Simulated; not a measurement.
Starting geometry of a relaxation of a model of amorphous Ti20O39Cl2, as a machine-learned potential (CHGNet) left it. It is a model cell: composition and starting density were chosen by hand, and all elements were melted together.

```yaml
crystal:
  lattice:
    - [9.18810, 0.00000, 0.00000]
    - [0.00000, 9.18810, 0.00000]
    - [0.00000, 0.00000, 9.18810]
  atoms:
    - { symbol: Ti, position: [0.42000, 0.38207, 0.10318] }
    - { symbol: Ti, position: [0.67422, 0.68946, 0.59950] }
    - { symbol: Ti, position: [0.10499, 0.92863, 0.44615] }
    - { symbol: Ti, position: [0.09973, 0.81888, 0.87141] }
    - { symbol: Ti, position: [0.14058, 0.05346, 0.09104] }
    - { symbol: Ti, position: [0.50564, 0.04875, 0.15647] }
    - { symbol: Ti, position: [0.08997, 0.15771, 0.68482] }
    - { symbol: Ti, position: [0.47063, 0.65555, 0.29601] }
    - { symbol: Ti, position: [0.76102, 0.33076, 0.76455] }
    - { symbol: Ti, position: [0.24740, 0.39210, 0.44347] }
    - { symbol: Ti, position: [0.95031, 0.60234, 0.31028] }
    - { symbol: Ti, position: [0.82122, 0.62898, 0.96032] }
    - { symbol: Ti, position: [0.61935, 0.30162, 0.39941] }
    - { symbol: Ti, position: [0.45282, 0.76754, 0.98118] }
    - { symbol: Ti, position: [0.79937, 0.24834, 0.09794] }
    - { symbol: Ti, position: [0.99531, 0.54415, 0.64105] }
    - { symbol: Ti, position: [0.07873, 0.41800, 0.99614] }
    - { symbol: Ti, position: [0.72277, 0.94617, 0.85619] }
    - { symbol: Ti, position: [0.29839, 0.70689, 0.61789] }
    - { symbol: Ti, position: [0.41106, 0.41007, 0.72257] }
    - { symbol: O, position: [0.54234, 0.12806, 0.34197] }
    - { symbol: O, position: [0.63296, 0.70678, 0.92434] }
    - { symbol: O, position: [0.30075, 0.34754, 0.25464] }
    - { symbol: O, position: [0.69014, 0.87260, 0.67435] }
    - { symbol: O, position: [0.79781, 0.31077, 0.27940] }
    - { symbol: O, position: [0.28036, 0.39164, 0.94746] }
    - { symbol: O, position: [0.84170, 0.61481, 0.49493] }
    - { symbol: O, position: [0.07174, 0.50072, 0.16730] }
    - { symbol: O, position: [0.05128, 0.47035, 0.45284] }
    - { symbol: O, position: [0.45360, 0.84405, 0.18280] }
    - { symbol: O, position: [0.81982, 0.64022, 0.15694] }
    - { symbol: O, position: [0.42097, 0.59167, 0.08842] }
    - { symbol: O, position: [0.03543, 0.77042, 0.34493] }
    - { symbol: O, position: [0.98702, 0.02665, 0.57867] }
    - { symbol: O, position: [0.01536, 0.21942, 0.05695] }
    - { symbol: O, position: [0.11677, 0.04256, 0.28553] }
    - { symbol: O, position: [0.03331, 0.59497, 0.89191] }
    - { symbol: O, position: [0.77398, 0.14018, 0.85374] }
    - { symbol: O, position: [0.15377, 0.85026, 0.05772] }
    - { symbol: O, position: [0.44538, 0.35874, 0.52928] }
    - { symbol: O, position: [0.80083, 0.55196, 0.73946] }
    - { symbol: O, position: [0.59850, 0.73632, 0.42144] }
    - { symbol: O, position: [0.88651, 0.82619, 0.89907] }
    - { symbol: O, position: [0.55568, 0.46494, 0.28413] }
    - { symbol: O, position: [0.54520, 0.96257, 0.95579] }
    - { symbol: O, position: [0.28713, 0.88207, 0.52152] }
    - { symbol: O, position: [0.57560, 0.38514, 0.82859] }
    - { symbol: O, position: [0.18161, 0.22243, 0.51618] }
    - { symbol: O, position: [0.22837, 0.49892, 0.66010] }
    - { symbol: O, position: [0.83390, 0.41106, 0.97785] }
    - { symbol: O, position: [0.48908, 0.61285, 0.66394] }
    - { symbol: O, position: [0.58205, 0.24580, 0.08306] }
    - { symbol: O, position: [0.32908, 0.11587, 0.09590] }
    - { symbol: O, position: [0.08410, 0.73308, 0.65294] }
    - { symbol: O, position: [0.99030, 0.33274, 0.73603] }
    - { symbol: O, position: [0.72294, 0.29216, 0.57484] }
    - { symbol: O, position: [0.31099, 0.76734, 0.82836] }
    - { symbol: O, position: [0.31751, 0.61448, 0.41545] }
    - { symbol: O, position: [0.10367, 0.02131, 0.84798] }
    - { symbol: Cl, position: [0.78402, 0.99494, 0.16330] }
    - { symbol: Cl, position: [0.35932, 0.15238, 0.74750] }
```

Calculation: PBE, scalar-relativistic without spin-orbit coupling (plane waves to 420 eV, PAW). Sampling: the zone centre alone; Fermi-Dirac width 0.02 eV; no spin polarisation. The cell may change its volume and shape.

Neighbours within Ti-Ti 3.12 Å, Ti-O 2.54 Å, Ti-Cl 2.88 Å, O-O 1.58 Å, O-Cl 2.02 Å, Cl-Cl 2.45 Å count as bonded. Two cations that share two anions don't count as bonded, nor two that share one unless they lie closer than Ti-Ti 3.04 Å.

### Question
What does the relaxation do?

### Answer
The energy falls by 5 meV/atom in 14 steps, and the largest force component goes from 0.43 to 0.024 eV/Å. The run converged. The volume changes by +1.0 %, to 783.5 Å³ (the energy change holds a step of up to some meV/atom where a fresh plane-wave basis is taken at the new cell). Stress components of up to 0.1 GPa stay. Mean coordination at one set of cut-offs (metal atoms count anions alone where O, N, F or Cl are present): Ti 5.45 to 5.45, O 2.69 to 2.67.

### Question
Which 12 atoms move most, and how (Å, apart from the cell's own change and a common shift)?

### Answer

```
atom     dx     dy     dz
----  -----  -----  -----
Ti20   0.14   0.03  -0.24
O26   -0.10  -0.03   0.21
O40   -0.01  -0.09  -0.14
Cl61  -0.11   0.08   0.08
O28   -0.05   0.00   0.12
O49    0.10  -0.08   0.01
Ti3    0.01   0.10  -0.08
Ti17  -0.02   0.01   0.12
O29    0.03   0.10   0.06
Cl60   0.01  -0.06  -0.09
O54    0.03  -0.07   0.06
O30    0.10   0.00  -0.01
```
